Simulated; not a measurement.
A stack in vacuum: InSe (√7×√7) on WS2 (√12×√12), twisted by 10.9° (WS2 trigonal-prismatic (1H); layers strained to one cell).

Method: PBE+D3(BJ) (plane waves to 420 eV, PAW). No spin–orbit coupling; with elements this heavy it can move edges by tenths of an eV. Its k-point mesh 3×3×1, Fermi–Dirac width 0.01 eV. A dipole correction is on.

Task: Predict its spacing, binding, gap and band alignment.

Result: 
* **gap between facing atomic planes**: 3.20 Å
* **step of the vacuum level across the stack (top less bottom)**: +0.07 eV
* **in-plane strain of InSe against the same sheet relaxed alone**: +2.7 %
* **interaction energy of the frozen layers**: -20.1 meV/Å²
* **interaction energy without the D3 term at this geometry**: +4.0 meV/Å²
* **PBE gap over the mesh and listed points off it**: 1.01 eV
* **valence and conduction edges under the vacuum level of the lower face**: 5.49 and 4.48 eV
* **valence and conduction offsets, upper less lower, from the shift of the potential inside the sheets**: -0.11 and -0.87 eV
* **pair of offsets from the separate layers' vacuum levels**: -0.15 and -0.91 eV
* **alignment**: type II (staggered) by the edges of the separate layers; in the stack itself the valence edge is a mixed state at Γ, spread over both layers with the larger part on InSe, so it can't be assigned to WS2 alone
